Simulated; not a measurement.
Consider SrHfO₃ in the cubic perovskite structure (space group Pm-3m, No. 221; a = 4.106 Å). Axes: x, y, z lie along the cube axes.

Structures relaxed with PBEsol (PAW, scalar-relativistic without spin-orbit coupling).

Base:

Simulated powder pattern, Cu Kα1, λ = 1.54056 Å (kinematic, ideal powder, no thermal factors, no anomalous dispersion; the 8 strongest lines at most, above 2 %, up to 2θ = 90°):

```
2θ (°)  I/Imax (%)    hkl
------  ----------  -----
21.63           22  (100)
30.77          100  (110)
44.08           30  (200)
49.61           10  (210)
54.72           42  (211)
64.10           19  (220)
72.78           18  (310)
89.17           23  (321)
```

It is then changed as follows: a pure shear with ε_xy = ε_yx = -0.0256; the atoms relax in the strained cell.

After the change:

Simulated powder pattern, Cu Kα1, λ = 1.54056 Å (kinematic, ideal powder, no thermal factors, no anomalous dispersion; the 8 strongest lines at most, above 2 %, up to 2θ = 90°):

```
2θ (°)  I/Imax (%)       hkl
------  ----------  --------
21.65           22     (100)
29.99           27  (1 -1 0)
30.79          100     (101)
31.60           23     (110)
44.12           30     (200)
53.74           22  (2 -1 1)
55.77           20     (211)
64.13           19     (202)
```

The indices refer to the base's conventional cell; one index is shown for lines that coincide. The space group is now Cmmm (No. 65).

No phonon test of stability was made. Many cubic perovskites are stable only at high temperature; tilts and polar distortions were not tested.
